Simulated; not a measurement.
Base system: AlAs in the zinc blende structure (space group F-43m, No. 216).

```xyz
2
Lattice="0.0000 2.8641 2.8641 2.8641 0.0000 2.8641 2.8641 2.8641 0.0000" Properties=species:S:1:pos:R:3 pbc="T T T"
As     4.2961     4.2961     4.2961
Al     0.0000     0.0000     0.0000
```

Cartesian axes are those of the cell as printed.

Calculations: plane-wave PAW DFT at the PBE level (unnamed code 420 eV), without spin-orbit coupling, earlier PAW set.

For the base:

```
Property                         Value
-----------------------------  -------
Shortest interatomic distance  2.480 Å
```

Now apply this change: a free-standing slab of 3 layers (6 atoms, 2 a layer) is cut normal to [110], with 15 Å of vacuum and the in-plane cell held at bulk.

**Question.** Estimate the effect on the gap character.

**Answer.** The gap character is indirect, Γ → X.

**Question.** Estimate the effect on the shortest interatomic distance.

**Answer.** The shortest interatomic distance shrinks by 0.0325 Å to 2.448 Å.

Stability against distortions was not tested. k-point labels follow each cell's own Brillouin zone.
